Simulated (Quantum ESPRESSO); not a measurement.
Input and output of a self-consistent single point for ScAu (Pm-3m, 2 atoms in the cell) (Quantum ESPRESSO)

Level of theory: PBEsol, PSlibrary ultrasoft (PBE) pseudopotentials (plane waves; Quantum ESPRESSO).

Input as run:

```fortran
&control
 calculation = 'scf',
 prefix = 'pwscf',
 outdir = './work',
 pseudo_dir = './',
 verbosity = 'high',
 tprnfor = .true.,
 tstress = .true.,
/
&system
 ibrav = 1,
 celldm(1) = 6.4070597338,
 nat = 2,
 ntyp = 2,
 ecutwfc = 55,
 ecutrho = 495,
 occupations = 'smearing',
 smearing = 'fermi-dirac',
 degauss = 0.0073499,
 input_dft = 'pbesol',
/
&electrons
 conv_thr = 1.0d-9,
 mixing_beta = 0.3,
/
ATOMIC_SPECIES
Sc    44.9559  Sc.pbe-spn-rrkjus_psl.1.0.0.UPF
Au   196.9666  Au.pbe-n-rrkjus_psl.1.0.0.UPF
ATOMIC_POSITIONS angstrom
Sc    1.6952350000    1.6952350000    1.6952350000
Au    0.0000000000    0.0000000000    0.0000000000
K_POINTS automatic
10 10 10  0 0 0
```

Output, abridged:

```
     file Sc.pbe-spn-rrkjus_psl.1.0.0.UPF: wavefunction(s)  3S 3P renormalized
     G-vector sticks info
     --------------------
     sticks:   dense  smooth     PW     G-vecs:    dense   smooth      PW
     Sum        1617     717    221                48885    14411    2517

     bravais-lattice index     =            1
     lattice parameter (alat)  =       6.4071  a.u.
     unit-cell volume          =     263.0125 (a.u.)^3
     number of atoms/cell      =            2
     number of atomic types    =            2
     number of electrons       =        22.00
     number of Kohn-Sham states=           15
     kinetic-energy cutoff     =      55.0000  Ry
     charge density cutoff     =     495.0000  Ry
     scf convergence threshold =      1.0E-09
     mixing beta               =       0.3000
     number of iterations used =            8  plain     mixing
     Exchange-correlation= PBESOL
                           (   1   4  10   8   0   0   0)

     crystal axes: (cart. coord. in units of alat)
               a(1) = (   1.000000   0.000000   0.000000 )
               a(2) = (   0.000000   1.000000   0.000000 )
               a(3) = (   0.000000   0.000000   1.000000 )

     reciprocal axes: (cart. coord. in units 2 pi/alat)
               b(1) = (  1.000000  0.000000  0.000000 )
               b(2) = (  0.000000  1.000000  0.000000 )
               b(3) = (  0.000000  0.000000  1.000000 )

     ./Sc.pbe-spn-rrkjus_psl.1.0.0.UPF
     Pseudo is Ultrasoft + core correction, Zval = 11.0
     Using radial grid of 1173 points,  6 beta functions with:
     Q(r) pseudized with 0 coefficients

     ./Au.pbe-n-rrkjus_psl.1.0.0.UPF
     Pseudo is Ultrasoft + core correction, Zval = 11.0
     Using radial grid of 1279 points,  6 beta functions with:
     Q(r) pseudized with 0 coefficients

     atomic species   valence    mass     pseudopotential
     Sc               11.00    44.95590     Sc( 1.00)
     Au               11.00   196.96660     Au( 1.00)

     48 Sym. Ops., with inversion, found

     point group O_h (m-3m)
     there are 10 classes
   Cartesian axes

     site n.     atom                  positions (alat units)
         1        Sc     tau(   1) = (   0.5000000   0.5000000   0.5000000  )
         2        Au     tau(   2) = (   0.0000000   0.0000000   0.0000000  )

   Crystallographic axes

     site n.     atom                  positions (cryst. coord.)
         1        Sc     tau(   1) = (  0.5000000  0.5000000  0.5000000  )
         2        Au     tau(   2) = (  0.0000000  0.0000000  0.0000000  )

     number of k points=    56  Fermi-Dirac smearing, width (Ry)=  0.0073
                       cart. coord. in units 2pi/alat
        k(    1) = (   0.0000000   0.0000000   0.0000000), wk =   0.0020000
        k(    2) = (   0.0000000   0.0000000   0.1000000), wk =   0.0120000
        k(    3) = (   0.0000000   0.0000000   0.2000000), wk =   0.0120000
   [... 53 lines left out ...]

     Dense  grid:    48885 G-vectors     FFT dimensions: (  45,  45,  45)

     Smooth grid:    14411 G-vectors     FFT dimensions: (  32,  32,  32)

     Initial potential from superposition of free atoms

     starting charge      21.9974, renormalised to      22.0000

     Self-consistent Calculation

     iteration #  1     ecut=    55.00 Ry     beta= 0.30
     Davidson diagonalization with overlap

---- Real-time Memory Report at c_bands before calling an iterative solver
           200 MiB given to the printing process from OS
            56 MiB allocation reported by mallinfo(arena+hblkhd)
------------------
     ethr =  1.00E-02,  avg # of iterations =  1.9

     Threshold (ethr) on eigenvalues was too large:
     Diagonalizing with lowered threshold

     Davidson diagonalization with overlap

---- Real-time Memory Report at c_bands before calling an iterative solver
           228 MiB given to the printing process from OS
            68 MiB allocation reported by mallinfo(arena+hblkhd)
------------------
     ethr =  9.93E-04,  avg # of iterations =  3.8

     total energy              =    -182.91411786 Ry
     estimated scf accuracy    <       0.27940362 Ry

     iteration #  2     ecut=    55.00 Ry     beta= 0.30
     Davidson diagonalization with overlap

---- Real-time Memory Report at c_bands before calling an iterative solver
           230 MiB given to the printing process from OS
            70 MiB allocation reported by mallinfo(arena+hblkhd)
------------------
     ethr =  1.27E-03,  avg # of iterations =  1.9

     total energy              =    -182.95938130 Ry
     estimated scf accuracy    <       0.02748862 Ry

     iteration #  3     ecut=    55.00 Ry     beta= 0.30
     Davidson diagonalization with overlap

---- Real-time Memory Report at c_bands before calling an iterative solver
           230 MiB given to the printing process from OS
            70 MiB allocation reported by mallinfo(arena+hblkhd)
------------------
     ethr =  1.25E-04,  avg # of iterations =  6.1

     total energy              =    -182.95767576 Ry
     estimated scf accuracy    <       0.01497895 Ry

   [... 13 blocks of this kind left out ...]

     iteration # 17     ecut=    55.00 Ry     beta= 0.30
     Davidson diagonalization with overlap

---- Real-time Memory Report at c_bands before calling an iterative solver
           233 MiB given to the printing process from OS
            73 MiB allocation reported by mallinfo(arena+hblkhd)
------------------
     ethr =  5.70E-11,  avg # of iterations =  1.8

     total energy              =    -182.96499065 Ry
     estimated scf accuracy    <          8.3E-09 Ry

     iteration # 18     ecut=    55.00 Ry     beta= 0.30
     Davidson diagonalization with overlap

---- Real-time Memory Report at c_bands before calling an iterative solver
           233 MiB given to the printing process from OS
            73 MiB allocation reported by mallinfo(arena+hblkhd)
------------------
     ethr =  3.75E-11,  avg # of iterations =  4.9

     End of self-consistent calculation

          k = 0.0000 0.0000 0.0000 (  1839 PWs)   bands (ev):

   -36.7353 -15.3067 -15.3067 -15.3067   5.1308   7.4199   7.4199   8.9457
     8.9457   8.9457  14.0949  14.0949  16.0934  16.0934  16.0934

     occupation numbers
     1.0000   1.0000   1.0000   1.0000   1.0000   1.0000   1.0000   1.0000
     1.0000   1.0000   0.0002   0.0002   0.0000   0.0000   0.0000

          k = 0.0000 0.0000 0.1000 (  1811 PWs)   bands (ev):

   -36.7340 -15.3224 -15.3056 -15.3056   5.2914   7.4605   7.5070   8.9131
     8.9131   8.9642  14.0166  14.0899  15.7958  15.7958  16.0544

     occupation numbers
     1.0000   1.0000   1.0000   1.0000   1.0000   1.0000   1.0000   1.0000
     1.0000   1.0000   0.0005   0.0002   0.0000   0.0000   0.0000

   [... 54 blocks of this kind left out ...]

     the Fermi energy is    13.2562 ev

!    total energy              =    -182.96499065 Ry
     estimated scf accuracy    <          1.2E-11 Ry
     smearing contrib. (-TS)   =      -0.00405750 Ry
     internal energy E=F+TS    =    -182.96093315 Ry

     The total energy is F=E-TS. E is the sum of the following terms:
     one-electron contribution =     -23.15848292 Ry
     hartree contribution      =      26.67409957 Ry
     xc contribution           =     -49.01966141 Ry
     ewald contribution        =    -137.45688840 Ry

     convergence has been achieved in  18 iterations

     Forces acting on atoms (cartesian axes, Ry/au):

     atom    1 type  1   force =     0.00000000    0.00000000    0.00000000
     atom    2 type  2   force =     0.00000000    0.00000000    0.00000000

     Total force =     0.000000     Total SCF correction =     0.000000

          total   stress  (Ry/bohr**3)                   (kbar)     P=      -37.45
  -0.00025460   0.00000000   0.00000000          -37.45        0.00        0.00
   0.00000000  -0.00025460   0.00000000            0.00      -37.45        0.00
   0.00000000   0.00000000  -0.00025460            0.00        0.00      -37.45

   JOB DONE.
```

The run converged in 18 iterations.

The starting cell comes from a database of computed structures (which also holds hypothetical and non-ambient phases and stackings), without a prior relaxation at this level. With a pressure of about -4 GPa the cell is away from its equilibrium volume at this level.

Cost on one core of a shared machine: roughly 70 s.
